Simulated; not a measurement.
## Response to strain in LiCl

The parent structure is LiCl in the rock salt structure (space group Fm-3m, No. 225; a = 5.150 Å). Axes: x, y, z lie along the cube axes.

Strains are applied to the cell and any free atomic positions relax.

Level of theory: Kohn–Sham DFT with the PBE functional, run with PAW and 420 eV plane waves, spin-orbit coupling left out.

Notes on the quantities. pressure: mean of the normal stresses, compression positive; energy relative to the base: free energy F.

| case | pressure | energy relative to the base | band gap | volume per atom |
|---|---|---|---|---|
| base | 0.00 GPa | 0 meV/atom | 6.26 eV | 17.08 Å³ |
| uniaxial strain ε_zz = −2.50 % | 0.90 GPa | +1.9 meV/atom | 6.38 eV | 16.65 Å³ |
| uniaxial strain ε_zz = −2.00 % | 0.70 GPa | +1.2 meV/atom | 6.36 eV | 16.74 Å³ |
| uniaxial strain ε_zz = −1.50 % | 0.51 GPa | +0.7 meV/atom | 6.33 eV | 16.82 Å³ |
| uniaxial strain ε_zz = −1.00 % | 0.33 GPa | +0.3 meV/atom | 6.31 eV | 16.91 Å³ |
| uniaxial strain ε_zz = −0.50 % | 0.16 GPa | +0.1 meV/atom | 6.28 eV | 16.99 Å³ |
| uniaxial strain ε_zz = +0.50 % | -0.15 GPa | +0.1 meV/atom | 6.22 eV | 17.16 Å³ |
| uniaxial strain ε_zz = +1.50 % | … | … | … | 17.33 Å³ |
| uniaxial strain ε_zz = +2.00 % | -0.58 GPa | +1.0 meV/atom | 6.12 eV | 17.42 Å³ |
| uniaxial strain ε_zz = +2.50 % | -0.71 GPa | +1.5 meV/atom | 6.08 eV | 17.50 Å³ |

Problem. What belongs in the blanks?

Solution. 
- uniaxial strain ε_zz = +1.50 %, pressure: -0.44 GPa
- uniaxial strain ε_zz = +1.50 %, energy relative to the base: +0.6 meV/atom
- uniaxial strain ε_zz = +1.50 %, band gap: 6.15 eV

No phonon test of stability was made.
